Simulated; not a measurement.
SnS (Fm-3m, No. 225; start mp-1876; another space group than a measured phase of this formula) was calculated with G0W0@HSE06 (plane waves, hard PAW, contour deformation).

The same calculation (at the PBEsol cell, 23.476 Å³/atom) with different numerical settings; throughout: k mesh 2×2×2:

```tsv
run	response cutoff (eV)	empty bands	quasiparticle gap on the mesh (eV)	quasiparticle gap at Γ (eV)	rough time
1	100	196	1.405	8.192	40 core-s
2	150	360	1.336	8.221	90 core-s
3	200	554	1.286	8.246	3 core-min
4	250	774	1.262	8.259	5 core-min
5	300	1018	1.249	8.268	7 core-min
```

In the column quasiparticle gap on the mesh (eV) the first row differs from the last by +0.156 and the next to last by +0.013.

The last row is no converged limit: other settings stay fixed. The mesh holds only Γ, L and X, and its gap is the one at L. It is too coarse for the exchange, so even the gap at L is not converged in k, and any band edges between these points are missed; the crystal's own gap can be much smaller or absent.

Spin–orbit coupling is not included.

Note: filled d or f shells below the valence bands can shift G0W0 gaps through exchange with them, which wasn't tested here. Note: GW on a hybrid start was not checked against another program.

A start named mp-… is a Materials Project structure, which can be a computed phase never made.
